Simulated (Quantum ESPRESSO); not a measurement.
## Several settings converged on Cr (P4/nmm, 2 atoms in the cell)

```xyz
2
Lattice="2.8714 0.0000 0.0000 0.0000 2.8714 0.0000 0.0000 0.0000 2.8714" Properties=species:S:1:pos:R:3 pbc="T T T"
Cr     0.0000     0.0000     0.0500
Cr     1.4357     1.4357     1.4357
```
Moments meant for the start (each program seeds them in its own way; μB, in the order of the atoms Cr Cr): 1.5 -1.5.

Base method: PBE, SSSP 1.1.2 efficiency (PBE) pseudopotentials (plane waves; Quantum ESPRESSO).

Base settings: ecutwfc = 50 Ry; ecutrho = 400 Ry; occupations = smearing; smearing = fermi-dirac; degauss = 0.0073499 Ry; nspin = 2; potentials = {Cr1: cr_pbe_v1.5.uspp.F.UPF, Cr2: cr_pbe_v1.5.uspp.F.UPF}; K_POINTS = automatic 5 5 5 0 0 0; conv_thr = 1e-09 Ry; mixing_beta = 0.3.

The count of work is k-points × plane waves × bands × iterations; it is no time. Core times come from one kind of shared machine, to one figure; runs under 30 s give none.

**The k-point mesh at a smearing width of 0.02 eV**

In this ladder: degauss = 0.00147 Ry.

Only quantities that move along the ladder and can be compared are tabulated.

The magnetic state is not the same in all runs (site moments differ, or a search went on to a lower state), so steps between rows are not convergence errors alone.

```csv
K_POINTS,free energy less the last step's (meV/atom),pressure (GPa),largest difference of a force vector from the last step's (eV/Å),count of work / last,core time / last (rough)
automatic 4 4 4 0 0 0,-28.95,-7.70,0.174,0.10,0.2
automatic 6 6 6 0 0 0,-4.21,-0.86,0.012,0.13,0.2
automatic 9 9 9 0 0 0,2.29,-0.53,0.002,0.33,0.4
automatic 15 15 15 0 0 0,0.00,-0.21,0.000,1.0,1
```

Coarsest K_POINTS that holds the free energy within 5 meV/atom of the last step, with all finer ones: automatic 6 6 6 0 0 0, at 0.13 of the last step's count of work and about 0.2 of the last step's time; the step before is off by 29 meV/atom.

Coarsest K_POINTS that holds the forces within 0.01 eV/Å of the last step, with all finer ones: automatic 9 9 9 0 0 0, at 0.33 of the last step's count of work and about 0.4 of the last step's time; the step before is off by 0.012 eV/Å.

State of the pressure at the end of the ladder: still drifting one way, by 0.65 GPa over the last two steps, so the last step is no safe reference.

**The mesh under tetrahedron occupations**

In this ladder: occupations = tetrahedra_opt; smearing = default; degauss = default.

Only quantities that move along the ladder and can be compared are tabulated.

| K_POINTS | free energy less the last step's (meV/atom) | pressure (GPa) | largest difference of a force vector from the last step's (eV/Å) | count of work / last | core time / last (rough) |
|---|---|---|---|---|---|
| automatic 5 5 5 0 0 0 | 8.74 | 1.22 | 0.016 | 0.048 | 0.08 |
| automatic 7 7 7 0 0 0 | 11.42 | 0.77 | 0.014 | 0.077 | 0.1 |
| automatic 11 11 11 0 0 0 | 2.95 | -0.13 | 0.010 | 0.26 | 0.3 |
| automatic 17 17 17 0 0 0 | 0.00 | -0.19 | 0.000 | 1.0 | 1 |

Coarsest K_POINTS that holds the forces within 0.005 eV/Å: not settled: the last two steps still differ by 0.010 eV/Å, over half the tolerance, so the ladder does not show it.

Coarsest K_POINTS that holds the pressure within 0.2 GPa of the last step, with all finer ones: automatic 11 11 11 0 0 0, at 0.26 of the last step's count of work and about 0.3 of the last step's time; the step before is off by 0.96 GPa.

Coarsest K_POINTS that holds the free energy within 5 meV/atom: not settled: the last two steps still differ by 3.0 meV/atom, over half the tolerance, so the ladder does not show it.

On the base run: the starting cell has typed, rounded lattice constants, without a prior relaxation at this level. Its lattice was rescaled by up to half a per cent. One atom was moved a little off its site on purpose. The magnetic order is the one reached from the typed start; others were not searched systematically. Without a gap this mesh is coarse (it stands for a supercell whose shortest vector is 14 Å).
